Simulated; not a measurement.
Take an 18-atom supercell of TiSi$_{2}$ (space group Fddd, No. 70; a = 4.806 Å, b = 8.265 Å, c = 8.565 Å) at its relaxed geometry as the base.

(Cell as relaxed with PBE.)

Levels (PAW): PBE (420 eV, no spin-orbit coupling); r2SCAN (500 eV, no spin-orbit coupling).

Each level relaxes its own structure.

It is then changed as follows: a neutral Al on a Ti site, atoms relaxed at fixed cell, starting from a slightly rattled geometry.

```tsv
quantity	PBE	r2SCAN
pressure	1.0 GPa	0.8 GPa
largest displacement of a host atom from its site in the perfect cell	0.10 Å	0.09 Å
```

PBE's pressure lies 0.25 GPa above r2SCAN's. Neither level is exact; r2SCAN is the comparison here, not a measurement.

The cell is small, so the values are those of an ordered compound at a high defect concentration; dilute-limit values will differ. The final runs are not spin-polarised.
